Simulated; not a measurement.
A computed series for WS2: response to strain and stress

Start from WS2 in the 2H-MoS2 type structure (space group P6_3/mmc, No. 194; a = 3.1148 Å, c = 11.7731 Å; layered, stacked along the Cartesian z axis). Axes: x lies along a and z along c of the hexagonal cell.

Strains are applied to the cell and any free atomic positions relax; under stress the whole cell relaxes.

Computed with PBEsol-D3(BJ)/PAW, no spin-orbit coupling.

Candidates:
(a) uniaxial stress, 5 GPa compression along x
(b) isotropic strain +1.04 %
(c) tensor shear ε_xz = +0.73 %

For the base:

The smallest direct gap is 1.92 eV.

Question: Order them by smallest direct gap, lowest first.

Answer: (b) isotropic strain +1.04 % (1.79 eV), (c) tensor shear ε_xz = +0.73 % (1.92 eV), (a) uniaxial stress, 5 GPa compression along x (2.03 eV)

With W present, leaving out spin-orbit coupling can change the band edges. Stability under load was not tested beyond the relaxation.
